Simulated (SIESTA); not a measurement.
# A short convergence ladder for CdI2 (P3m1, 6 atoms in the cell)

```yaml
crystal:
  lattice:
    - [4.25816, 0.00000, 0.00000]
    - [-2.12908, 3.68768, 0.00000]
    - [0.00000, 0.00000, 14.52328]
  atoms:
    - { symbol: Cd, position: [0.33333, 0.66667, 0.50348] }
    - { symbol: Cd, position: [0.66667, 0.33333, 0.00004] }
    - { symbol: I, position: [0.00000, 0.00000, 0.61789] }
    - { symbol: I, position: [0.00000, 0.00000, 0.11789] }
    - { symbol: I, position: [0.66667, 0.33333, 0.38208] }
    - { symbol: I, position: [0.33333, 0.66667, 0.88208] }
```

Base method: SIESTA 5.4.2 with LDA PW92, numerical atomic orbitals TZP, PseudoDojo LDA standard norm-conserving potentials (rewritten from UPF to PSML).

Base settings: XC.functional = LDA; XC.authors = PW92; potentials = PseudoDojo LDA standard; PAO.BasisSize = TZP; PAO.EnergyShift = 0.005 Ry; MeshCutoff = 400 Ry; kgrid.MonkhorstPack = 3 3 1; OccupationFunction = FD; ElectronicTemperature = 10 K; MaxSCFIterations = 150.

**The width of Fermi-Dirac smearing**

The mesh stays at the base's, so the ladder's end is converged at best in this setting alone.

Only quantities that move along the ladder and can be compared are tabulated; the gap is left out on so coarse a mesh.

| ElectronicTemperature | free energy less the last step's (meV/atom) | pressure (GPa) | largest difference of a force vector from the last step's (eV/Å) |
|---|---|---|---|
| 1 eV | -432.98 | 0.33 | 0.662 |
| 0.5 eV | -43.15 | -1.81 | 0.160 |
| 0.2 eV | -0.21 | -2.31 | 0.003 |
| 0.1 eV | 0.00 | -2.32 | 0.000 |
| 0.02 eV | 0.00 | -2.32 | 0.000 |

Widest ElectronicTemperature that holds the free energy within 1 meV/atom of the last step, with all finer ones: 0.2 eV; the step before is off by 43 meV/atom.

Widest ElectronicTemperature that holds the pressure within 0.05 GPa of the last step, with all finer ones: 0.2 eV; the step before is off by 0.51 GPa.

Widest ElectronicTemperature that holds the forces within 0.02 eV/Å of the last step, with all finer ones: 0.2 eV; the step before is off by 0.16 eV/Å.

On the base run: the starting cell comes from a database of computed structures (which also holds hypothetical and non-ambient phases and stackings), without a prior relaxation at this level. Its lattice was rescaled by up to half a per cent. One atom was moved a little off its site on purpose. Values carry the incompleteness of an atom-centred basis.
